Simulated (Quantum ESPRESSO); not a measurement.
## A short convergence ladder for the (001) slab of BaIF (cut from a parent of space group no. 129; 6 atoms in the cell)

```yaml
crystal:
  lattice:
    - [4.72763, 0.00000, 0.00000]
    - [0.00000, 4.72763, 0.00000]
    - [0.00000, 0.00000, 19.61769]
  atoms:
    - { symbol: Ba, position: [0.00000, 0.50000, 0.43056] }
    - { symbol: Ba, position: [0.50000, 0.00000, 0.56944] }
    - { symbol: I, position: [0.50000, 0.00000, 0.35682] }
    - { symbol: I, position: [0.00000, 0.50000, 0.64318] }
    - { symbol: F, position: [0.50000, 0.50000, 0.50000] }
    - { symbol: F, position: [0.00000, 0.00000, 0.50000] }
```

Base method: PBEsol, GBRV 1.5 ultrasoft (PBESOL) pseudopotentials (plane waves; Quantum ESPRESSO).

Base settings: ecutwfc = 40 Ry; ecutrho = 200 Ry; occupations = smearing; smearing = fermi-dirac; degauss = 0.00147 Ry; potentials = {Ba: ba_pbesol_v1.uspp.F.UPF, I: i_pbesol_v1.uspp.F.UPF, F: f_pbesol_v1.4.uspp.F.UPF}; K_POINTS = automatic 3 3 1 0 0 0; conv_thr = 1e-09 Ry; mixing_beta = 0.3.

The count of work is k-points × plane waves × bands × iterations; it is no time. Core times come from one kind of shared machine, to one figure; runs under 30 s give none.

**The depth of the slab**

The mesh stays at the base's, so the ladder's end is converged at best in this setting alone.

Only quantities that move along the ladder and can be compared are tabulated.

| atoms | gap on the mesh (eV) | count of work / last | core time / last (rough) |
|---|---|---|---|
| 6 | 4.480 | 0.19 | 0.5 |
| 12 | 4.017 | 0.45 | 0.6 |
| 18 | 3.966 | 1.0 | 1 |

Smallest size that holds the gap on the mesh within 0.1 eV: not settled: the last two steps still differ by 0.052 eV, over half the tolerance, so the ladder does not show it.

On the base run: the starting cell comes from a database of computed structures (which also holds hypothetical and non-ambient phases and stackings), without a prior relaxation at this level. The slab is cut from that crystal, and its faces are unrelaxed. Its lattice was rescaled by up to half a per cent. Spin-orbit coupling is off. Spin polarisation is off, though cut faces can carry moments; a gap of a slab can lie between surface states.
